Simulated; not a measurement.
Take an 8-atom supercell of BeS in the zinc blende structure (space group F-43m, No. 216) at its relaxed geometry as the base.

```
BeS
1.0
   -4.87598     0.00000     0.00000
    0.00000     0.00000     4.87598
    0.00000     4.87598     0.00000
S Be
4 4
Direct
  0.25000   0.75000   0.75000
  0.75000   0.75000   0.25000
  0.75000   0.25000   0.75000
  0.25000   0.25000   0.25000
  0.00000   0.00000   0.00000
  0.50000   0.00000   0.50000
  0.50000   0.50000   0.00000
  0.00000   0.50000   0.50000
```

Method: Kohn–Sham DFT with the PBE functional, run with PAW and 420 eV plane waves, without spin-orbit coupling.

Modification: one Be atom is added in an open site, starting 1.99 Å from the nearest host atom, atoms relaxed at fixed cell, starting from a slightly rattled geometry.

Task: How does this affect the final site of the added atom?

Result: The added atom ends with 3 S at 2.16 Å (trigonal pyramidal) and, slightly closer, four host Be atoms at 2.13 Å.

In so small a cell the defect repeats every few ångströms: this is an ordered compound, not a dilute defect. The defect cell was run spin-polarised from small starting moments, which died away: it ends non-magnetic, with 0.0 μB.
